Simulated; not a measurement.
Base system: NaI in the rock salt structure (space group Fm-3m, No. 225; a = 6.402 Å). Axes: x, y, z lie along the cube axes.

Structures relaxed with plane-wave PAW DFT at the PBEsol level (unnamed code 420 eV), no spin-orbit coupling.

Base:

Simulated powder pattern, Cu Kα1, λ = 1.54056 Å (kinematic, ideal powder, no thermal factors, no anomalous dispersion; the 8 strongest lines at most, above 2 %, up to 2θ = 90°):

| 2θ (°) | I/Imax (%) | hkl |
|---|---|---|
| 24.06 | 87 | (111) |
| 27.85 | 100 | (200) |
| 39.79 | 76 | (220) |
| 47.04 | 42 | (311) |
| 49.26 | 27 | (222) |
| 63.26 | 18 | (331) |
| 65.11 | 34 | (420) |
| 72.23 | 25 | (422) |

After one change:

Simulated powder pattern, Cu Kα1, λ = 1.54056 Å (kinematic, ideal powder, no thermal factors, no anomalous dispersion; the 8 strongest lines at most, above 2 %, up to 2θ = 90°):

| 2θ (°) | I/Imax (%) |
|---|---|
| 24.25 | 100 |
| 27.66 | 40 |
| 28.28 | 75 |
| 39.97 | 58 |
| 40.42 | 28 |
| 47.70 | 32 |
| 49.68 | 31 |
| 73.21 | 19 |

Problem. Which change produced these results?
A. biaxial strain −1.50 %, plane normal [001], relaxed out of plane
B. biaxial strain +3.00 %, plane normal [001], relaxed out of plane
C. biaxial strain −0.50 %, plane normal [001], relaxed out of plane
D. biaxial strain +1.00 %, plane normal [001], relaxed out of plane

Solution. A, biaxial strain −1.50 %, plane normal [001], relaxed out of plane. Its volume per atom is 32.04 Å³ against 32.80 Å³, and its space group is I4/mmm (No. 139).

No phonon test of stability was made.
